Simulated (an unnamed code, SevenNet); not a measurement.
## How the lattice parameter a of LaBr3 (P6₃/m, No. 176) moves with the method

No measured value is used here.

```csv
level (code),value (Å)
SevenNet-l3i5,8.157
LDA (unnamed code),?
PBE (unnamed code),8.145
PBEsol-D3(BJ) (unnamed code),7.733
r²SCAN-D4 (unnamed code),8.005
r²SCAN+rVV10 (unnamed code),?
PBE0 (unnamed code),8.067
```

Task: Fill in the missing entries.

Result: 
- LDA (unnamed code), value (Å): 7.794
- r²SCAN+rVV10 (unnamed code), value (Å): 7.964

Cutoffs and k meshes differ between the levels. The unnamed code's density-functional and Hartree–Fock values are scalar-relativistic unless marked +SOC, with PAW data made under PBE.

Machine-learned potentials (SevenNet-l3i5) are trained on DFT data: a solid inside that data is no test of them.
